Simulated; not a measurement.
Input and output of a self-consistent single point for MgSe (Fm-3m, 2 atoms in the cell).

Method of the run: HSE06 (plane waves, PAW).

```xyz
2
Lattice="0.0000 2.7671 2.7671 2.7671 0.0000 2.7671 2.7671 2.7671 0.0000" Properties=species:S:1:pos:R:3 pbc="T T T"
Mg     0.0000     0.0000     0.0000
Se     2.7671     2.7671     2.7671
```

Reference input (self-consistent single point, DFT, HSE06, plane waves, default PAW files made with PBE): basis.ecutwfc = 420 eV; kpoints.mp_grid.grid = 5 5 5; hamiltonian.xc = hse06; hamiltonian.pseudopotentials = {kind: paw} (the program's default PAW files); scf.occupations.method = fermi_dirac; scf.occupations.width = 0.05 eV. This run's input differs from it in these lines:

```diff
@@ -17,2 +17,3 @@
   occupations: { method: fermi_dirac, width: 0.05 }
+  algorithm: direct_min
 output:
```

Output, abridged:

```
Error: scf.algorithm: direct_min / scf.convergence.dm_fallback with hamiltonian.xc: <hybrid> without scf.eigensolver.kind.support_functions — direct minimisation on plane waves has no term of exact exchange; use an LDA or a GGA, or take scf.algorithm: direct_min and scf.convergence.dm_fallback out of the deck
```

The program stopped before any SCF iteration. 

The starting cell comes from a database of computed structures (which also holds hypothetical and non-ambient phases and stackings), without a prior relaxation at this level. Its lattice was rescaled by a random factor within 2.5 % of one.

Keys are those of the program.
